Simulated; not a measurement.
Given:

```yaml
crystal:
  lattice:
    - [4.07231, 0.00000, 0.00000]
    - [0.00000, 4.07231, 0.00000]
    - [2.03615, -2.03615, 2.95967]
  atoms:
    - { symbol: S, position: [0.25000, 0.25000, 0.50000] }
    - { symbol: Cd, position: [0.00000, 0.00000, 0.00000] }
```

A single point on CdS with a change (biaxial strain −1.12 %, plane normal [001]), its geometry relaxed with PBEsol.

Method: PBEsol, noncollinear with spin-orbit coupling. Settings: 10×10×10 k-points, 0.05 eV Fermi–Dirac smearing.

Task: Predict the electron mass, gap character, valence-band top at Γ and pressure.

Result: The electron mass (principal values) is 0.11, 0.11, 0.12 mₑ, the gap character is direct at Γ and the valence-band top at Γ (three highest Kramers pairs, from the VBM) is 0.00, -0.02, -0.11 eV. The pressure is 0.31 GPa.

Single-point levels were not relaxed again; they use the geometry named. Effective masses come from finite differences of ±0.01 Å⁻¹. One number stands for values within 4 % of each other. Relaxations can't break the symmetry they start with, and stability was not tested.
